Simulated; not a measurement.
**Hypothetical ReO3 type CrBr3: pressure series**

The reference is CrBr3 in the ReO3 type structure (space group Pm-3m, No. 221; ferromagnetic; a hypothetical phase, not in the database extracts checked).

Space group Pm-3m (No. 221); a = b = c = 5.0757 Å, α = β = γ = 90.00°

```tsv
atom	site	symmetry	x	y	z
Cr	1a	m-3m	0.0000	0.0000	0.0000
Br	3d	4/mm.m	0.0000	0.0000	0.5000
```

Cell and atoms are relaxed at each pressure.

Levels (PAW): PBE (420 eV, no spin-orbit coupling); PBEsol (420 eV, no spin-orbit coupling).

The base cell above is that of PBE; each level relaxes its own structures.

```csv
case,"lattice parameter a, PBE","lattice parameter a, PBEsol"
pressure −2 GPa,5.195 Å,5.076 Å
pressure −1 GPa,5.129 Å,5.023 Å
pressure 1.8 GPa,4.996 Å,4.911 Å
pressure 4.2 GPa,4.912 Å,4.840 Å
pressure 9 GPa,4.788 Å,4.728 Å
pressure 18 GPa,4.631 Å,4.582 Å
pressure 30 GPa,4.489 Å,4.446 Å
pressure 45 GPa,4.360 Å,4.314 Å
pressure 60 GPa,4.252 Å,4.223 Å
```

PBE lies above PBEsol in every row, by 0.029 Å to 0.119 Å. They put the cases in the same order.

Load acts through the strain it causes; cell and atoms are relaxed under it. No phonon test of stability was made. Competing high-pressure phases were not computed. No Hubbard U is applied and the magnetic state is the run's own (CrBr3 ferromagnetic); small cells can't hold the antiferromagnetic order that many such compounds have, so gaps and moments can be off.
